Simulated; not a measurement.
Step 10 of the relaxation of C on the Hf site + O vacancy in monoclinic HfO2, charge 0: positions (Å) and forces (eV/Å). All values below come from PBE, PAW (plane waves to 420 eV). 2×2×2 shifted k-points, no spin polarisation. The relaxation began from host sites, with small random moves.

```
95
Lattice="10.3230 0.0000 0.0034 0.0000 10.4240 0.0000 -1.8001 0.0000 10.5525" Properties=species:S:1:pos:R:3:forces:R:3 pbc="T T T"
C      0.0456     0.5734     0.7748   -1.6245   -0.1268    1.1765
Hf     0.8771     2.3498     3.7449    0.0485   -0.0430   -0.0049
Hf     3.4052     2.7310     1.4966    0.0736    0.0791    0.1390
Hf     3.0544     4.9830     4.1517    0.0292    0.0568    0.0214
O     -0.4323     0.9452     4.5453   -0.0018    0.0281   -0.0220
O     -0.0930     1.4107     1.8202    0.6725   -0.0205   -1.2004
O      1.4824     3.8499     5.1376   -0.0189   -0.0170    0.0187
O      1.8527     3.8981     2.4839    0.0008    0.0153    0.0343
O      2.4696     1.3649     2.8466   -0.0467    0.0847   -0.0049
O      2.9425     1.4766    -0.1102   -0.2093   -0.1361    0.0830
O      4.2587     3.5441     3.4089   -0.0064   -0.0295   -0.0005
O      4.6671     4.2964     0.7947   -0.0104   -0.0165    0.0154
Hf     0.3584     0.2026     6.3878    0.0481   -0.0657   -0.0225
Hf     0.0594     2.4815     8.9610   -0.0364    0.0520   -0.0049
Hf     2.6305     2.8142     6.7739   -0.0201    0.0277    0.0663
Hf     2.1373     5.0063     9.4866   -0.0312   -0.0329   -0.0175
O     -0.9360     1.5300     7.3536   -0.0197    0.0207    0.0017
O      0.5053     3.9436    10.4233   -0.0094   -0.0872    0.0550
O      0.9965     3.9252     7.7871   -0.0324   -0.0409    0.0337
O      1.5356     1.2653     7.9279   -0.0520   -0.0472    0.1045
O      1.9308     1.3309     5.3827   -0.0122    0.0270    0.0551
O      3.3261     3.4971     8.6990    0.0073    0.0014   -0.0040
O      3.8222     4.3190     6.0631   -0.0148   -0.0001   -0.0006
Hf     1.2489     5.4289     1.1097    0.0530    0.0540    0.0214
Hf     0.8447     7.6492     3.7284    0.0875    0.0396    0.0024
Hf     3.4383     8.1106     1.5283   -0.0501    0.0112    0.1196
Hf     3.0074    10.2027     4.1219   -0.0599   -0.0565   -0.0595
O     -0.3918     6.0700     4.4762    0.0015   -0.0035   -0.0396
O      0.0599     7.0040     1.7930   -0.0383    0.0092   -0.0226
O      1.4277     9.1018     5.1956   -0.0005    0.0071    0.0509
O      1.9773     9.0457     2.6587   -0.0197   -0.0234   -0.0261
O      2.3682     6.4160     2.7481    0.0208   -0.0144    0.0212
O      2.8215     6.5222     0.1404    0.0027   -0.0435   -0.0016
O      4.3311     8.7898     3.4131    0.0290   -0.0503   -0.0072
O      4.7130     9.5644     0.8100    0.0485   -0.0027   -0.0286
Hf     0.3497     5.4729     6.3540    0.0138   -0.0344    0.0699
Hf    -0.0785     7.6042     9.0533    0.0514   -0.0186   -0.0038
Hf     2.5974     8.0601     6.8336    0.0163   -0.0104   -0.0589
Hf     2.0912    10.2193     9.4886    0.1127   -0.0986   -0.0593
O     -1.3323     6.1111     9.7548    0.0023   -0.0205    0.0110
O     -0.8683     6.9263     7.1236    0.0225   -0.0250    0.0043
O      0.6889     8.9796    10.3760   -0.0974    0.0788   -0.0274
O      0.9991     9.1559     7.7981    0.0025    0.0087    0.0157
O      1.4745     6.4716     8.0430    0.0093   -0.0404   -0.0047
O      1.9385     6.5680     5.4012    0.0082   -0.0124    0.0143
O      3.3683     8.7194     8.7061   -0.0183    0.0092    0.0194
O      3.7941     9.5187     6.0477    0.0122   -0.0079    0.0259
Hf     6.3884     0.2442     1.1210   -0.0421   -0.0596   -0.0254
Hf     5.9225     2.4007     3.7500   -0.0124   -0.0494   -0.0006
Hf     8.5585     2.8628     1.5447    0.0105    0.0571   -0.0576
Hf     8.2423     4.9512     4.1905   -0.0310    0.0113    0.0396
O      4.7716     0.8974     4.4749    0.0184    0.0582   -0.0097
O      5.2034     1.7342     1.8221   -0.0061    0.0073    0.0184
O      6.6384     3.8694     5.1634    0.0086   -0.0007   -0.0025
O      7.0673     3.9753     2.5241   -0.0113    0.0033    0.0276
O      7.5044     1.2934     2.7802    0.1372   -0.0227   -0.0513
O      8.0117     1.3562     0.1068   -0.2180    0.0722    0.0520
O      9.4303     3.4505     3.3813    0.0163   -0.0294   -0.0097
O      9.8403     4.2848     0.8231   -0.0435    0.0118    0.0157
Hf     5.4921     0.2105     6.3369    0.0444   -0.0661    0.0892
Hf     5.0303     2.3881     9.0172    0.0184   -0.0518   -0.0201
Hf     7.7702     2.7819     6.8687   -0.0350    0.0111   -0.0264
Hf     7.3103     4.9666     9.4822   -0.0201    0.0386   -0.0483
O      3.9138     0.8568     9.7367   -0.0424    0.0162   -0.0133
O      4.3441     1.7381     7.0865   -0.0252   -0.0144    0.0224
O      5.6801     3.8633    10.4466    0.0267    0.0207   -0.0140
O      6.2144     3.9261     7.8023   -0.0289    0.0208    0.0017
O      6.6314     1.2270     8.0512   -0.0059    0.0724    0.0457
O      7.1098     1.3363     5.4317   -0.0125    0.0058   -0.0082
O      8.5034     3.3932     8.8154    0.0127    0.0448   -0.0303
O      9.0062     4.2337     6.0923   -0.0113   -0.0100   -0.0258
Hf     6.3502     5.4397     1.1134   -0.0536   -0.0086   -0.0247
Hf     5.9375     7.6164     3.7309    0.0384    0.0029    0.0455
Hf     8.6091     7.9758     1.6204   -0.0635   -0.0503   -0.0257
Hf     8.2091    10.2165     4.1935   -0.0035   -0.0578    0.0263
O      4.7623     6.1267     4.4911   -0.0132   -0.0142   -0.0017
O      5.1974     6.9391     1.8434    0.0272   -0.0176    0.0088
O      6.6242     9.0809     5.1717    0.0079    0.0048   -0.0105
O      7.0689     9.1760     2.5253    0.0699    0.0089   -0.0093
O      7.5764     6.4964     2.7629   -0.0081   -0.0196    0.0157
O      7.9739     6.5203     0.1430    0.0175    0.0412    0.0210
O      9.3919     8.6870     3.4765   -0.0654    0.0299    0.0225
O      9.6949     9.8760     0.9985    1.0810    0.2805   -0.6806
Hf     5.5385     5.4281     6.3679   -0.0312    0.0295    0.0156
Hf     5.0339     7.5584     9.0069    0.0832    0.1114    0.0204
Hf     7.7561     8.0323     6.8163   -0.0568    0.0228    0.0412
Hf     7.1665    10.1671     9.4023    0.2231    0.0803    0.1682
O      3.8391     6.0999     9.7664   -0.0014    0.0019    0.0055
O      4.3074     6.8993     7.1273    0.0235   -0.0073   -0.0029
O      5.7889     9.0474    10.4477   -0.0386    0.0146   -0.0242
O      6.1497     9.1382     7.8070    0.0223   -0.0290   -0.1180
O      6.6506     6.4666     8.0514    0.0222   -0.0045    0.0191
O      7.1283     6.5444     5.4103   -0.0086   -0.0106   -0.0071
O      8.5333     8.8250     8.7968    0.0045   -0.0701   -0.0458
O      8.9499     9.5073     6.0828    0.0327    0.0306    0.0072
```

The cell's energy here lies 0.35 eV above the relaxed end, reached after 18 steps.
